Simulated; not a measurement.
```xyz
56
Lattice="10.6599 0.0000 0.0000 -5.3300 9.2318 0.0000 0.0000 0.0000 32.0100" Properties=species:S:1:pos:R:3 pbc="T T T"
Se     2.2820     0.4341     8.9670
Se     1.5080     4.3940     8.9760
Se     0.7707     8.3407     8.9760
Se     5.3300     3.0773     8.9986
Se     4.5649     7.0384     8.9670
Se     9.1430     1.7592     8.9670
Se    -2.2786     5.7288     8.9760
In     0.7643     2.1899    10.2699
In     0.0000     6.1545    10.2855
In     4.5669     0.8607    10.2621
In     3.7920     4.8464    10.2621
In     3.0513     8.7987    10.2699
In     7.6311     3.5246    10.2621
In    -3.8156     7.4749    10.2699
In     0.7706     2.1852    13.0656
In     0.0000     6.1545    13.0876
In     4.5692     0.8482    13.0524
In     3.7799     4.8506    13.0524
In     3.0522     8.8066    13.0656
In     7.6408     3.5330    13.0524
In    -3.8228     7.4718    13.0656
Se     2.2923     0.4233    14.3626
Se     1.5145     4.3763    14.3704
Se     0.7828     8.3552    14.3704
Se     5.3300     3.0773    14.2827
Se     4.5504     7.0349    14.3626
Se     9.1472     1.7735    14.3626
Se    -2.2972     5.7321    14.3704
Se     6.1095     7.0349    17.6474
Se     8.3676     0.4233    17.6474
Se    -1.5145     4.3763    17.6396
Se    -0.7828     8.3552    17.6396
Se     1.5128     1.7735    17.6474
Se     2.2972     5.7321    17.6396
Se     5.3300     3.0773    17.7273
In     6.8800     4.8506    18.9576
In     3.8228     7.4718    18.9444
In    -0.7706     2.1852    18.9444
In     0.0000     6.1545    18.9224
In    -3.0522     8.8066    18.9444
In     3.0192     3.5330    18.9576
In     6.0907     0.8482    18.9576
In     6.8680     4.8464    21.7479
In     3.8156     7.4749    21.7401
In    -0.7643     2.1899    21.7401
In     0.0000     6.1545    21.7245
In    -3.0513     8.7987    21.7401
In     3.0288     3.5246    21.7479
In     6.0931     0.8607    21.7479
Se     6.0950     7.0384    23.0430
Se     8.3779     0.4341    23.0430
Se    -1.5080     4.3940    23.0340
Se    -0.7707     8.3407    23.0340
Se     1.5170     1.7592    23.0430
Se     2.2786     5.7288    23.0340
Se     5.3300     3.0773    23.0114
```

Level of theory: PBE+D3(BJ) (plane waves to 420 eV, PAW). No spin–orbit coupling; PBE gaps are too small against experiment. Its k-point mesh 3×3×1, Fermi–Dirac width 0.01 eV. A dipole correction is on.

Question: Name the layers and their stacking, and give its binding and gap.

Answer: 2 layers of InSe, twisted by 21.8° from the antiparallel setting.
| Item | Value |
|---|---|
| step of the vacuum level across the stack (top less bottom) | 0.00 eV |
| interaction energy of the frozen layers | -15.3 meV/Å² |
| interaction energy without the D3 term at this geometry | +2.5 meV/Å² |
| PBE gap over the mesh and listed points off it | 1.10 eV |
| valence and conduction edges under the vacuum level of the lower face | 5.67 and 4.57 eV |
